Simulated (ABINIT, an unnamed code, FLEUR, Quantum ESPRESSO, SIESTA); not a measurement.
**One structure in several programs: CaMoF6 (R-3, 8 atoms in the cell)**

Self-consistent single point, at a second geometry (lattice scaled by 0.98). First geometry:

```xyz
8
Lattice="2.8027 1.6182 4.9543 -2.8027 1.6182 4.9543 0.0000 -3.2363 4.9543" Properties=species:S:1:pos:R:3 pbc="T T T"
Ca     0.0000     0.0000     7.4315
Mo     0.0000     0.0000     0.0000
F     -0.5394    -1.7551     6.1202
F      0.5394     1.7551     8.7428
F      1.7896     0.4104     6.1202
F     -1.7896    -0.4104     8.7428
F     -1.2502     1.3447     6.1202
F      1.2502    -1.3447     8.7428
```
Moments meant for the start (each program seeds them in its own way; μB, in the order of the atoms Ca Mo F F F F F F): 0.0 2.0 0.0 0.0 0.0 0.0 0.0 0.0.

Shared settings, as the unnamed code writes them: kpoints.mp_grid.grid = 3 3 3; scf.occupations.method = fermi_dirac; scf.occupations.width = 0.01 eV. Potentials and cutoffs stand in the table.

| code | model | ΔF from the first geometry (meV/atom) | pressure (GPa) | largest force (eV/Å) | size of the net moment (μB/atom) | cutoff |
|---|---|---|---|---|---|---|
| unnamed code | LDA (PW92), PAW files made with PBE | -10.3 | 0.97 | 0.422 | 0.25 | default |
| Quantum ESPRESSO | LDA (PW92), PseudoDojo standard norm-conserving (LDA) pseudopotentials | -11.1 | 1.33 | 0.424 | 0.25 | 85 Ry |
| ABINIT | LDA (PW92), PAW (JTH v2.0 LDA PAW) | -10.9 | 0.97 | 0.409 | 0.25 | 24 Ha |
| FLEUR | LDA (Perdew-Zunger), all-electron FLAPW (FLEUR), scalar-relativistic valence | -19.2 | – | – | 0.25 | Kmax 4.7 1/bohr |
| SIESTA | LDA PW92, numerical atomic orbitals DZP, PseudoDojo LDA standard norm-conserving potentials (rewritten from UPF to PSML) | 5.6 | 4.58 | 0.623 | 0.25 | grid 400 Ry |

For the unnamed code (by 0.5 GPa) the energy change implies a higher mean pressure, against the two pressures, than for the other programs: a sign of finite-basis (Pulay) stress.

A dash marks a value that a program does not give, or that is left out as unsure.

On the unnamed code's run: with one magnetic atom in the cell only a parallel order is possible.

The spread over the programs that give each value: ΔF from the first geometry within 24.8 meV/atom; pressure within 3.61 GPa; largest force within 0.214 eV/Å; size of the net moment within 0.00 μB/atom.

SIESTA uses small atom-centred bases, whose incompleteness enters pressures, forces and empty levels differently from a plane-wave cutoff. FLEUR treats all electrons, but the usual bases taken here (sphere radii, linearisation, local orbitals, empty states) were not tested for convergence, so the values are no reference for the others. The unnamed code's pressure is given at a fixed set of plane waves, as the other plane-wave codes print theirs; with its correction for the finite basis it is 1.45 GPa (the shift of 0.48 GPa shows how far the cutoff is from converged). In the pressure, SIESTA (by 3.61) lies more than 1 GPa from the median of the plane-wave programs. In the force vectors, SIESTA (by 0.286) lies more than 0.08 eV/Å from the median of the plane-wave programs.

The shared mesh is coarse (it stands for a supercell whose shortest vector is 16 Å), so the values are not converged in it.

The starting cell comes from a database of computed structures (which also holds hypothetical and non-ambient phases and stackings), without a prior relaxation at this level. For this run, on top of that: lattice scaled by 0.98.

Left out of this page: Elk (unsound by tests on forces, stress, charge or solver warnings).

Keys are those of the unnamed code.
